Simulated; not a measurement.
Take La$_{2}$O$_{3}$ (space group P-3m1, No. 164; a = 3.940 Å, c = 6.188 Å) as the base.

All numbers come from an electronic-structure code, PBE, PAW, cutoff 420 eV, scalar-relativistic without spin-orbit coupling, earlier PAW set.

For the base:

```
Item                                     Value
-----------------------------  ---------------
Band gap                               3.83 eV
Shortest interatomic distance          2.370 Å
Gap character                  indirect, L → M
```

Perturbation: Te takes the place of O on all its sites, then cell and atoms are relaxed.

Tabulated Pauling electronegativity and covalent radius: O 3.44, 0.66 Å; Te 2.10, 1.38 Å.

**Question.** Estimate the effect on the band gap.

**Answer.** The band gap drops by 2.76 eV, from 3.83 eV to 1.07 eV.

**Question.** Estimate the effect on the hole mass.

**Answer.** The hole mass comes out as 0.24 mₑ along c, 0.31 mₑ across (at Γ).

**Question.** Estimate the effect on the valence-band top at Γ.

**Answer.** The valence-band top at Γ (three highest levels, from the VBM) amounts to 0.00, -0.68, -0.68 eV.

**Question.** What happens to the shortest interatomic distance?

**Answer.** The shortest interatomic distance grows by 0.782 Å, from 2.370 Å to 3.152 Å.

**Question.** How does this affect the gap character?

**Answer.** The gap character changes from indirect, L → M to indirect, Γ → M.

Spin-orbit coupling, missing from the scalar runs, can matter with Te. Effective masses come from finite differences of ±0.01 Å⁻¹. No phonon test of stability was made. As relaxed here, La2Te3 is a hypothetical phase, not in the database extracts checked.
